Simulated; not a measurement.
# Several settings converged on Mo2N (I4_1/amd, 6 atoms in the cell)

```yaml
crystal:
  lattice:
    - [-2.13417, 2.13417, 3.98701]
    - [2.13417, -2.13417, 3.98701]
    - [2.13417, 2.13417, -3.98701]
  atoms:
    - { symbol: Mo, position: [0.98696, 0.48696, 0.50000] }
    - { symbol: Mo, position: [0.23696, 0.23696, 0.00000] }
    - { symbol: Mo, position: [0.76304, 0.76304, 0.00000] }
    - { symbol: Mo, position: [0.51304, 0.01304, 0.50000] }
    - { symbol: N, position: [0.25000, 0.75000, 0.50000] }
    - { symbol: N, position: [0.50000, 0.50000, 0.00000] }
```

Base method: LDA (PW92), default PAW files made with PBE (plane waves).

Base settings: basis.ecutwfc = 420 eV; kpoints.mp_grid.grid = 9 9 9; hamiltonian.xc = lda; hamiltonian.pseudopotentials = {kind: paw} (the program's default PAW files); scf.occupations.method = gaussian; scf.occupations.width = 0.1 eV.

Core times come from one kind of shared machine, to one figure; runs under 30 s give none.

**Zone-centre phonons against the cutoff**

In both phonon ladders, negative frequencies stand for imaginary ones.

In this ladder: phonons.method = dfpt.

The mesh stays at the base's, so the ladder's end is converged at best in this setting alone.

Frequencies are those of the unrelaxed cell, without the LO-TO term of polar crystals.

Only quantities that move along the ladder and can be compared are tabulated.

```csv
basis.ecutwfc,highest zone-centre frequency (cm⁻¹),lowest optical frequency (cm⁻¹),core time / last (rough)
210 eV,672.7,101.2,0.3
295 eV,584.5,-42.8,0.4
420 eV,599.4,11.2,0.7
505 eV,599.4,11.6,1
```

Coarsest basis.ecutwfc that holds the highest zone-centre frequency within 10 cm⁻¹ of the last step, with all finer ones: 420 eV; the step before is off by 15 cm⁻¹.

Coarsest basis.ecutwfc that holds the lowest optical frequency within 1 cm⁻¹ of the last step, with all finer ones: 420 eV; the step before is off by 54 cm⁻¹.

**Zone-centre phonons against the mesh**

In this ladder: phonons.method = dfpt.

Frequencies are those of the unrelaxed cell, without the LO-TO term of polar crystals.

Only quantities that move along the ladder and can be compared are tabulated.

```tsv
kpoints.mp_grid.grid	highest zone-centre frequency (cm⁻¹)	lowest optical frequency (cm⁻¹)	core time / last (rough)
3 3 3	625.8	131.8	–
5 5 5	599.3	-52.7	0.10
7 7 7	600.0	59.1	0.3
10 10 10	600.8	25.1	1
```

Coarsest kpoints.mp_grid.grid that holds the highest zone-centre frequency within 10 cm⁻¹ of the last step, with all finer ones: 5 5 5, at about 0.10 of the last step's time; the step before is off by 25 cm⁻¹.

Coarsest kpoints.mp_grid.grid that holds the lowest optical frequency within 10 cm⁻¹: not settled: the last two steps still differ by 34 cm⁻¹, over half the tolerance, so the ladder does not show it.

**The force threshold of a relaxation**

On Mo2N (Imm2, 6 atoms in the cell): one atom moved by 0.15 angstrom.

In this ladder: relax = atoms.

The mesh stays at the base's, so the ladder's end is converged at best in this setting alone.

Only quantities that move along the ladder and can be compared are tabulated.

| relax.f_tol | largest force left (eV/Å) | relaxation steps | core time / last (rough) |
|---|---|---|---|
| 0.2 eV/Å | 0.0106 | 6 | 0.5 |
| 0.05 eV/Å | 0.0090 | 5 | 0.4 |
| 0.02 eV/Å | 0.0088 | 5 | 0.6 |
| 0.001 eV/Å | 0.0006 | 7 | 1 |

The largest force left has no converged value to reach: it only has to end below the threshold, as it does in every row.

On the base run: the starting cell comes from a database of computed structures (which also holds hypothetical and non-ambient phases and stackings), without a prior relaxation at this level. Its lattice was rescaled by up to half a per cent. Spin polarisation is off. In the base run, with a pressure of about -15 GPa the cell is away from its equilibrium volume at this level.

Keys are those of the program.
